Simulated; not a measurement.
## KNbO3, pressure series

Take KNbO3 (space group P4mm, No. 99) as the base.

```cif
data_KNbO3
_chemical_formula_sum 'Nb1 K1 O3'
_space_group_name_H-M_alt 'P 1'
_space_group_IT_number 1
_cell_length_a 3.97498
_cell_length_b 3.97498
_cell_length_c 4.11021
_cell_angle_alpha 90.000
_cell_angle_beta 90.000
_cell_angle_gamma 90.000
loop_
_space_group_symop_operation_xyz
  'x, y, z'
loop_
_atom_site_label
_atom_site_type_symbol
_atom_site_fract_x
_atom_site_fract_y
_atom_site_fract_z
_atom_site_occupancy
Nb1 Nb 0.50000 0.50000 0.45275 1
K1 K 0.00000 0.00000 0.93551 1
O1 O 0.50000 0.50000 0.90125 1
O2 O 0.50000 0.00000 0.40825 1
O3 O 0.00000 0.50000 0.40825 1
```

Cell and atoms are relaxed at each pressure.

Level of theory: r2SCAN, scalar-relativistic without spin-orbit coupling, earlier PAW set.

Candidates:
(a) pressure −2 GPa
(b) pressure 9 GPa
(c) pressure 60 GPa
(d) pressure 4.2 GPa

Base values:

| Property | Result |
|---|---|
| Band gap | 2.01 eV |

Order them by band gap, lowest first.

(a) pressure −2 GPa (2.00 eV), (d) pressure 4.2 GPa (2.04 eV), (b) pressure 9 GPa (2.08 eV), (c) pressure 60 GPa (2.42 eV)

Load acts through the strain it causes; cell and atoms are relaxed under it. Whether these cells are dynamically stable was not tested. No other phases were tried under pressure. This is not the structure that KNbO3 has at room temperature and ambient pressure.
